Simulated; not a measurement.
We look at the strain energy of KTaO3, cell A over cell B. The value is E(A) − E(B), in meV per atom.

A: KTaO3 (distorted cubic perovskite, P4/mmm), 5 atoms in the cell, strained: lattice held at the given values, k-point mesh 7×7×8 on the run's own vectors.
```yaml
crystal:
  lattice:
    - [4.05480, 0.00000, 0.00000]
    - [0.00000, 4.05480, 0.00000]
    - [0.00000, 0.00000, 3.95893]
  atoms:
    - { symbol: K, position: [0.50000, 0.50000, 0.50000] }
    - { symbol: Ta, position: [0.00000, 0.00000, 0.00000] }
    - { symbol: O, position: [0.00000, 0.50000, 0.00000] }
    - { symbol: O, position: [0.50000, 0.00000, 0.00000] }
    - { symbol: O, position: [0.00000, 0.00000, 0.50000] }
```

B: KTaO3 (cubic perovskite, Pm-3m), 5 atoms in the cell, strained: lattice held at the given values, k-point mesh 7×7×7 on the run's own vectors.
```
KTaO3
1.0
    3.99488     0.00000     0.00000
    0.00000     3.99488     0.00000
    0.00000     0.00000     3.99488
K Ta O
1 1 3
Cartesian
  1.99744   1.99744   1.99744
  0.00000   0.00000   0.00000
  0.00000   1.99744   0.00000
  1.99744   0.00000   0.00000
  0.00000   0.00000   1.99744
```

All numbers come from an electronic-structure code, plane waves with PAW, the program's default PAW set, cutoff 420 eV, 500 eV for r2SCAN. The structures are at rest with PBE, within the held lattices; other levels are single points on them. HSE06 runs on coarser k-point meshes, mended by the PBE difference between the two meshes. Neutral cells; Fermi-Dirac smearing of at most 0.05 eV in the solids, energies taken to zero width. The lattices are those relaxed with PBE or held as stated, so at other levels the solids can be strained, which adds to the spread. A dispersion term (D3(BJ), or D4 for r2SCAN) was computed beside these levels and is taken off wherever the name lacks it. Nuclei at rest; no vibrational terms. No structure search was made; lower ones may exist. Spin-orbit coupling is left out.

Levels: PBE, PBE+D3(BJ), LDA, RPBE, r2SCAN, HSE06.

Problem. Which lies lower at each level?

Solution. too close to call: PBE (2); KTaO3 (cubic perovskite, Pm-3m) (B): PBE+D3(BJ) (7), LDA (19), r2SCAN (10), HSE06 (11); KTaO3 (distorted cubic perovskite, P4/mmm) (A): RPBE (-5) (values in meV/atom; within 2 meV/atom of zero counts as too close to call). The levels span 24 meV/atom, from RPBE (-5) to LDA (19). They disagree on the sign.
